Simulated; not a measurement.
Input for V 3C with twin stacking, 12 layers (in a parent form that need not be the stable one):

Input:
```yaml
crystal:
  lattice:
    - [2.700165687, 0.00000003, -0.000000022]
    - [-1.350082868, 2.338412066, -0.000000008]
    - [-0.000000212, -0.000000212, 26.456112935]
  atoms:
    - { symbol: V, position: [0.0, 0.0, 0.0] }
    - { symbol: V, position: [0.3333333, 0.6666667, 0.0833333] }
    - { symbol: V, position: [0.6666667, 1.3333333, 0.1666667] }
    - { symbol: V, position: [0.0, 0.0, 0.25] }
    - { symbol: V, position: [0.3333333, 0.6666667, 0.3333333] }
    - { symbol: V, position: [0.6666667, 1.3333333, 0.4166667] }
    - { symbol: V, position: [0.0, 0.0, 0.5] }
    - { symbol: V, position: [0.6666667, 1.3333333, 0.5833333] }
    - { symbol: V, position: [0.3333333, 0.6666667, 0.6666667] }
    - { symbol: V, position: [0.0, 0.0, 0.75] }
    - { symbol: V, position: [0.6666667, 1.3333333, 0.8333333] }
    - { symbol: V, position: [0.3333333, 0.6666667, 0.9166667] }
basis:
  ecutwfc: 420
  ecutrho_ratio: 4
  xc_grid: 2
kpoints:
  mp_grid: { grid: [27, 27, 4] }
hamiltonian:
  xc: pbe
  dispersion: none
  pseudopotentials: { kind: paw }
scf:
  n_extra_bands: 26
  occupations: { method: fermi_dirac, width: 0.1 }
output:
  forces: true
  stress: true
relax:
  f_tol: 0.01
  max_steps: 60
  cell: { fix: [a, b, gamma], stress_tol: 0.03 }
```

The numbers are results of PBE (plane waves to 420 eV, PAW), not measurements. No spin–orbit coupling; the runs are not spin-polarised. Its k-point mesh 27×27×4, Fermi–Dirac width 0.1 eV.

### Question
What does the end of the output print (band table and long remarks left out, numbers rounded to eight decimals)?

### Answer
```
SCF converged after 8 iterations
Free energy (F): -34946.309547 eV
Harris-Foulkes:  -34946.309547 eV  (|F-HF|=7.28e-12)
Internal energy: -34945.607051 eV  (E = F + TS)
E sigma→0 (E₀):  -34945.958299 eV
Entropy (-TS):   -0.702496 eV (-58.541 meV/atom)
Fermi energy:    16.124737 eV
--- Per-component energies (eV) ---
  E_band       = -1845.362855
  E_kinetic    = 4024.846911
  E_local      = -11047.361913  (includes V_loc(G=0)·N_el)
  E_nonlocal   = -549.151916
  E_hartree    = 5035.907977
  E_xc         = -1562.141219
  E_vxc        = -1980.033215  (∫ρ·V_xc dr)
  E_paw        = -13348.518739  (= ΣΔE_a)
  E_vpaw       = -2365.481906  (= ΣTr[D̂ρ^β])
  E_aug_tail   = 0.003238  (compensation charges beyond the density's cutoff)
  E_ewald      = -17499.191390
  E_smearing   = -0.702496  (= −TS)
  E_closure    = 0.000000  (closes the sum)
  Σ components = -34946.309547   (vs F -34946.309547, Δ=0.00e0)
--- Forces (eV/Å), atoms counted from 1 ---
  atom   1  V      0.00000000    0.00000000    0.00000000
  atom   2  V      0.00000000     0.00000000     0.00212436
  atom   3  V     0.00000000    0.00000000    -0.00347948
  atom   4  V     0.00000000    0.00000000     0.00000000
  atom   5  V      0.00000000     0.00000000     0.00347948
  atom   6  V     0.00000000    0.00000000    -0.00212436
  atom   7  V     0.00000000     0.00000000     0.00000000
  atom   8  V      0.00000000     0.00000000     0.00212436
  atom   9  V     0.00000000    0.00000000    -0.00347948
  atom  10  V     0.00000000    0.00000000    0.00000000
  atom  11  V      0.00000000     0.00000000     0.00347948
  atom  12  V     0.00000000    0.00000000    -0.00212436
  max |Σ_I F_I| component: 3.82e-17 eV/Å
--- Stress (GPa, compression-positive) ---
       -1.483776      0.000000       0.000000
       0.000000      -1.483776       0.000000
        0.000000       0.000000       0.003912
  P = ⅓ Tr σ = -0.9879 GPa (-9.879 kbar)
--- Relaxed structure (3 steps of the walk, 3 accepted, 1 SCFs on fresh bases) ---
  F+E_penalty+E_count = -34946.30954690 eV   max|allowed force component| = 3.479e-3 eV/Å   (the final SCF, on the basis selected at the relaxed cell)
  cell:  # Å, volume = 167.9477 Å³
    - [2.70016569, 2.91450816e-8, 0.0]
    - [-1.35008287, 2.33841207, 0.0]
    - [1.78713780e-9, 1.48821830e-9, 26.59883089]
  atoms:
    - { symbol: V, position: [0.0, 0.0, 0.0] }
    - { symbol: V, position: [0.33333333, 0.66666667, 0.08362156] }
    - { symbol: V, position: [0.66666667, 1.33333333, 0.16687488] }
    - { symbol: V, position: [0.0, 0.0, 0.25000000] }
    - { symbol: V, position: [0.33333333, 0.66666667, 0.33312512] }
    - { symbol: V, position: [0.66666667, 1.33333333, 0.41637844] }
    - { symbol: V, position: [0.0, 0.0, 0.50000000] }
    - { symbol: V, position: [0.66666667, 1.33333333, 0.58362156] }
    - { symbol: V, position: [0.33333333, 0.66666667, 0.66687488] }
    - { symbol: V, position: [0.0, 0.0, 0.75000000] }
    - { symbol: V, position: [0.66666667, 1.33333333, 0.83312512] }
    - { symbol: V, position: [0.33333333, 0.66666667, 0.91637844] }
```

Cost: roughly 9 core-minutes.
